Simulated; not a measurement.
The reference is CrAs in the NiAs type structure (space group P6_3/mmc, No. 194; ferromagnetic; a cell from a computed database, its experimental status unchecked; relaxed with 0.1 eV smearing).

```xyz
4
Lattice="3.5751 0.0000 0.0000 -1.7875 3.0961 0.0000 0.0000 0.0000 5.5202" Properties=species:S:1:pos:R:3 pbc="T T T"
Cr     0.0000     0.0000     0.0000
Cr     0.0000     0.0000     2.7601
As     0.0000     2.0641     1.3800
As     1.7875     1.0320     4.1401
```

Cartesian axes are those of the cell as printed.

Level of theory: PBEsol (plane waves to 420 eV, PAW, no spin-orbit coupling).

Before the change:

| Property | Result |
|---|---|
| Shortest interatomic distance | 2.483 Å |

One thing is altered: tensor shear ε_xy = −3.88 % (engineering shear γ = -0.0776); the atoms relax in the strained cell.

### Question
What does the calculation give for the energy relative to the base after the change?

### Answer
The energy rises by 13 meV/atom.

### Question
What does the calculation give for the shortest interatomic distance after the change?

### Answer
The shortest interatomic distance shrinks by 0.015 Å, from 2.483 Å to 2.468 Å.

The magnetic state is the one reached from the starting moments; the real material's order can differ, and small cells can't hold many antiferromagnetic ones. No phonon test of stability was made.

The program is a first-principles code.
